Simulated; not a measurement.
BaSnO₃ (Pm-3m), the program with PBEsol with spin-orbit coupling, rigid bands. Band gap 0.86 eV, N_c = 1.73e18 cm⁻³ and N_v = 3.18e20 cm⁻³ at 300 K, conductivity masses of 0.170 mₑ (electrons) and 1.92 mₑ (holes). Take k_BT = 0.02585 eV.

Task: What thermal injection velocity √(2k_BT/πm) limits a ballistic channel?

Result: 1.30e7 cm/s for electrons and 3.88e6 cm/s for holes, a ratio of √(m_h/m_e) = 3.36, for dilute carriers.

Task: What built-in voltage has an abrupt junction with N_A = 1e17 and N_D = 1e17 cm⁻³, all dopants ionised?

Result: V_bi = E_g/e − (k_BT/e) ln(N_c N_v/(N_A N_D)) = 0.86 − 0.02585 × 10.92 = 0.58 V, for the computed gap.

Task: Find the intrinsic carrier density and the intrinsic Fermi level.

Result: n_i = √(N_c N_v) exp(−E_g/2k_BT) = 2.35e19 × exp(−16.63) = 1.4e12 cm⁻³. The level lies (k_BT/2) ln(N_v/N_c) = 67 meV from mid-gap (positive towards the conduction band). Each 0.1 eV added to the gap lowers n_i by a factor of 6.9.

Rigid bands with the computed gap. PBEsol puts this gap far below the measured one, so the real material has a much higher built-in voltage and an intrinsic density lower by many orders of magnitude. The masses take one relaxation time for all states.
